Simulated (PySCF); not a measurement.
PySCF 2.14.0, MP2 (frozen core)/def2-svp: C=C[SiH2]C1(F)C[SiH2]C1, 19 atoms. The geometry is a generated start, not checked to be a minimum at this level.

```json
{
 "task": "mp2",
 "basis": "def2-svp",
 "two_electron_scheme": "exact four-centre integrals",
 "frozen_core": "true",
 "mf.init_guess": "minao (default)",
 "mf.DIIS": "CDIIS (default)",
 "mf.diis_space": "8 (default)",
 "mf.conv_tol": "1e-09 (default)",
 "basis functions (reference run)": "175"
}
```

On 4 threads, 1 BLAS thread. Build: conda-forge: OpenMP (GNU), OpenBLAS with its own threads, libcint, Libxc. Single runs; times are not shown.

Values of mol.max_memory tried: 8000 MB, 4000 MB, 2000 MB, 1000 MB, 500 MB, 300 MB, 200 MB.

Task: What happens as the memory setting falls?

Result: It runs down to 200 MB, the lowest tried, with the same result. At 8000 MB: SCF integrals in memory, transformation in memory. From 1000 MB down: direct SCF, transformation through a file.

| mol.max_memory | path | peak memory |
|---|---|---|
| 8000 MB | SCF integrals in memory, transformation in memory | 1.4 GiB |
| 4000 MB | SCF integrals in memory, transformation in memory | 1.4 GiB |
| 2000 MB | SCF integrals in memory, transformation in memory | 1.4 GiB |
| 1000 MB | direct SCF, transformation through a file | 1.0 GiB |
| 500 MB | direct SCF, transformation through a file | 1.0 GiB |
| 300 MB | direct SCF, transformation through a file | 1.0 GiB |
| 200 MB | direct SCF, transformation through a file | 1.0 GiB |

Peak memory is the kernel's count for the largest process, libraries included and scratch files not. The peak passes the setting at 1000 MB, 500 MB, 300 MB, 200 MB: it is no hard cap. MP2's transformation through a file may take 2000 MB even at lower settings.
